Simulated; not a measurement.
Some atoms of an NVE trajectory of KZnF3 (cubic perovskite), cell K8Zn8F24, with the crystal as the starting point [in the run: it stayed crystalline; mean temperature 308 K (target 300 K); density 3.74 g/cm³, volume +8 % from the start crystal's]; time step 1.5 fs, velocity Verlet. Calculation: PBE (plane waves, PAW). On the run's last frame a denser k-mesh moved the forces by 0.005 eV/Å rms, the static pressure by 0.00 GPa and the free energy by 0 meV/atom, which is about how far such values are converged in k-points alone (the run used the Γ point; the plane-wave cutoff was not tested).

```json
[
 {"atom": "F3", "mass (u)": "18.998", "x y z (Å)": "2.01924 1.98254 -0.29074", "v (Å/fs)": "-0.005133 0.000018 0.002886", "F (eV/Å)": "-0.1346 0.3816 0.3099"},
 {"atom": "F12", "mass (u)": "18.998", "x y z (Å)": "-0.19190 6.45032 1.51616", "v (Å/fs)": "-0.001285 -0.002488 0.001848", "F (eV/Å)": "0.8260 -0.4308 0.3905"},
 {"atom": "Zn15", "mass (u)": "65.380", "x y z (Å)": "2.05373 6.09212 1.78108", "v (Å/fs)": "0.002183 0.000151 -0.001732", "F (eV/Å)": "-0.7330 0.5624 0.2534"},
 {"atom": "Zn20", "mass (u)": "65.380", "x y z (Å)": "1.97252 6.14935 6.03815", "v (Å/fs)": "0.003427 0.000545 -0.001775", "F (eV/Å)": "0.1443 0.0836 -0.1566"}
]
```

**Question.** Give their positions one step later.

**Answer.** x' = x + vΔt + FΔt²/(2m), with 1 eV/(Å·u) = 0.0096485 Å/fs².
| atom | x' y' z' (Å) |
|---|---|
| F3 | 2.01147 1.98279 -0.28623 |
| F12 | -0.19336 6.44634 1.51915 |
| Zn15 | 2.05688 6.09244 1.77853 |
| Zn20 | 1.97769 6.15018 6.03546 |
